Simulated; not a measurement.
# Hf on the Mo site (monolayer 1H MoS2 host)

Level of theory: PBE, PAW (plane waves to 420 eV). Cell and caveats: 48-site cell; 3×3×1 Γ-centred k-points; start: the Mo site; no spin–orbit coupling; energies good to tenths of an eV.

Neighbours after relaxation, in Å: of the Hf atom: S 2.51, S 2.51, S 2.51, S 2.51, S 2.51, S 2.51.

Formation energies E_f are those of the neutral cell. Chemical conditions: Mo-rich (Δμ(Mo) = 0.00 eV, Δμ(Hf) = -2.06 eV, bounded by HfS2 (P-3m1); only phases computed here count, gases as isolated molecules at 0 K); S-rich (Δμ(Mo) = -2.70 eV, Δμ(Hf) = -4.80 eV, bounded by HfS3 (P2_1/m); only phases computed here count, gases as isolated molecules at 0 K). Reference phases: Hf: hcp Hf, Mo: bcc Mo.

```
charge         moment (μB)  point group  largest move off a lattice site (Å)  E_f, Mo-rich (eV)  E_f, S-rich (eV)
------  ------------------  -----------  -----------------------------------  -----------------  ----------------
0       not spin-polarised          D3h                                 0.12               1.95              1.99
```

Point groups are those of the whole cell at tolerances of 0.03 and 0.1 Å ("near" where only the looser one holds); none is given for unsettled states.

All states together cost around 22 core-minutes (rough).
